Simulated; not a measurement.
MgO₂H₂ (P-3m1, No. 164) was calculated with PBE (PAW).

Numerical settings: plane-wave cutoff 520 eV, 12×12×8 k mesh (along the axes of the cell as run), Fermi–Dirac smearing 0.01 eV, scalar-relativistic PAW data made under PBE.

Shape and atoms are relaxed at each volume.

The direct gap at Γ against volume; x = 100 ln(V/8.519 Å³). One gap is withheld.

```csv
V (Å³/atom),x,gap (eV)
8.178,-4.09,?
8.349,-2.02,4.255
8.519,0.00,4.150
8.689,1.98,4.048
8.860,3.92,3.949
```

### Question
Fit a straight line to the rows shown, give the volume deformation potential and predict the withheld gap.

### Answer
Means of the 4 rows: x̄ = 0.970, ȳ = 4.1005 eV. Σ(x − x̄)(y − ȳ) = -1.0099 and Σ(x − x̄)² = 19.604, so the slope is -0.0515 eV per unit of x, and dE_g/d ln V = -5.15 eV. At x = -4.09: 4.1005 + (-0.0515) × (-4.09 − (0.970)) = 4.361 eV. The run gives 4.364 eV, 0.003 eV above the line.
